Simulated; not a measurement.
Cell and atoms of amorphous alumina (Al₃₂O₄₈):

```
Al2O3
1.0
    9.42892    -0.29270    -0.01342
   -0.29270     9.63076    -0.18303
   -0.01342    -0.18303     9.73935
Al O
32 48
Direct
  0.60562   0.56606   0.65662
  0.89233   0.72103   0.36646
  0.88548   0.94772   0.61216
  0.46406   0.25385   0.64019
  0.38144   0.43955   0.87013
  0.71890   0.39584   0.41570
  0.16559   0.41631   0.62381
  0.64386   0.31070   0.89239
  0.96091   0.45563   0.92662
  0.36878   0.49215   0.33709
  0.59138   0.84407   0.66914
  0.15630   0.23761   0.84631
  0.24466   0.75063   0.21621
  0.59956   0.63771   0.23244
  0.24171   0.24328   0.41265
  0.48570   0.75629   0.93687
  0.20331   0.98986   0.94971
  0.05444   0.96687   0.23383
  0.62976   0.02856   0.86596
  0.92414   0.61477   0.64386
  0.01591   0.75792   0.96500
  0.44566   0.96027   0.16119
  0.90889   0.17175   0.05442
  0.23109   0.01310   0.63251
  0.95283   0.17877   0.42488
  0.35678   0.26704   0.08788
  0.24188   0.72047   0.72568
  0.42042   0.82167   0.45174
  0.74055   0.90810   0.14843
  0.64951   0.08867   0.42588
  0.74826   0.64219   0.93452
  0.02736   0.49781   0.19837
  0.81661   0.26326   0.34711
  0.82619   0.04076   0.47175
  0.24093   0.35322   0.98032
  0.96645   0.34896   0.08996
  0.33352   0.31296   0.26214
  0.60459   0.01915   0.25636
  0.03421   0.36258   0.78480
  0.91936   0.63850   0.82399
  0.31778   0.42583   0.49695
  0.59588   0.25606   0.49994
  0.64243   0.69075   0.79476
  0.33005   0.14202   0.53589
  0.89808   0.54245   0.32383
  0.74683   0.16881   0.95815
  0.88606   0.76543   0.55051
  0.03794   0.59464   0.04252
  0.29105   0.33375   0.73067
  0.74778   0.94780   0.73621
  0.52030   0.69327   0.56700
  0.36719   0.79676   0.07521
  0.59189   0.64173   0.04979
  0.05736   0.11581   0.95760
  0.84012   0.79286   0.02150
  0.28383   0.83778   0.58862
  0.25960   0.08439   0.80232
  0.53773   0.42041   0.74218
  0.34445   0.08186   0.07004
  0.43149   0.67781   0.31409
  0.58550   0.47983   0.32048
  0.10619   0.12076   0.32612
  0.73506   0.77028   0.27886
  0.60181   0.92418   0.02175
  0.32949   0.90627   0.31019
  0.05100   0.80566   0.31381
  0.07623   0.30597   0.49965
  0.20294   0.56303   0.25453
  0.14594   0.82612   0.84239
  0.12278   0.88264   0.08600
  0.56040   0.17223   0.77794
  0.76764   0.50738   0.57710
  0.49797   0.35534   0.99777
  0.35440   0.62246   0.83739
  0.47750   0.89168   0.80597
  0.76959   0.45409   0.92537
  0.88990   0.03106   0.17229
  0.05039   0.03150   0.61757
  0.55606   0.94691   0.51883
  0.11533   0.59316   0.63629
```

Methods: PBE, scalar-relativistic without spin-orbit coupling; r2SCAN, scalar-relativistic without spin-orbit coupling; HSE06, scalar-relativistic without spin-orbit coupling. Neutral PBE cell, which sets geometry, pressure and energy: sampling: a 2×2×2 Γ-centred mesh; Fermi-Dirac width 0.02 eV; no spin polarisation. Exact exchange is cut at the faces of this 9 Å cell, which leaves hybrid gaps a finite-size error.

The cell was made by melting and quenching with the CHGNet potential and then relaxed with DFT. O atoms were pushed apart under 1.9 Å during the dynamics, to hinder bonds among them. The hot cell started wider than the set density and was brought back towards it in steps. It is the lowest in DFT energy of 2 quenches. It is a model cell: composition and starting density were chosen by hand, and all elements were melted together. No dispersion term was used. Its density started from a set value of 3.04 and ended at 3.07 g/cm³. Cooling (nominally 280 K/ps over its main leg) ran many orders faster than in experiment, which tends to leave more defects and strain. One small periodic cell is one sample of the glass; other quenches scatter about these values. Volume and shape were free in the relaxation.

### Question
Give the pressure, the energy against reference phases and the spacing of the highest filled and lowest empty levels.

### Answer

The pressure on a 2×2×2 Γ-centred mesh comes out as 0.07 GPa. The largest force and stress component on that mesh (the relaxation ran on the zone centre alone) comes out as 0.03 eV/Å and 0.1 GPa and the energy relative to corundum (lowest mix at this level among the phases computed, not always the ambient ones) is 0.148 eV/atom. The level gap on a 2×2×2 Γ-centred mesh (PBE) is 3.74 eV and the level gap at the zone centre (PBE) comes out as 3.74 eV. The level gap at the zone centre (r2SCAN) is 4.36 eV, the level gap at the zone centre (HSE06) is 5.43 eV and the distance between the nearest levels spread over more than a fifth of the atoms or a third of the atoms of their main element (six at least) (PBE, zone centre) comes out as 4.00 eV.

### Question
At PBE and the zone centre, how localised are the states just below and above the Fermi level (participation number: the atoms over which a state spreads)?

### Answer
The highest filled state is spread over 5.8 atoms' worth, largest on O33, with weights by element (charge in smoothed Voronoi cells) O 0.94, Al 0.06. The lowest empty state is spread over 70.7 atoms' worth, largest on Al20, with weights by element (charge in smoothed Voronoi cells) O 0.59, Al 0.41.

At PBE the levels at the filled edge of the gap are localised (band-tail or defect states), and the nearest spread-out levels lie 4.0 eV apart at the zone centre.

Bonds are counted up to Al-Al 2.66 Å, Al-O 2.44 Å, O-O 1.58 Å. Two cations that share two anions don't count as bonded, nor two that share one unless they lie closer than Al-Al 2.59 Å.
